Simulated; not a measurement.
The parent structure is SrTiO3 in the cubic perovskite structure (space group Pm-3m, No. 221; a = 3.936 Å). Axes: x, y, z lie along the cube axes.

Calculations: plane-wave PAW DFT at the PBE level (unnamed code 420 eV), no spin-orbit coupling.

Modification: uniaxial strain ε_zz = +0.60 %, all other strain components held at zero, atoms relaxed at fixed cell.

### Question
Predict the stress tensor and what it implies for the stiffness.

### Answer
Stress of the strained cell less that of the base (GPa, compression positive):
```
  -0.58    0.00    0.00
   0.00   -0.58    0.00
   0.00    0.00   -1.82
```

Then −Δσ_ii/ε with ε = 0.0060 gives relaxed-ion elastic constants: C33 ≈ 304 GPa, C13 ≈ 97 GPa and C23 ≈ 97 GPa.

Whether these cells are dynamically stable was not tested. The final runs are not spin-polarised. Many cubic perovskites are stable only at high temperature; tilts and polar distortions were not tested.
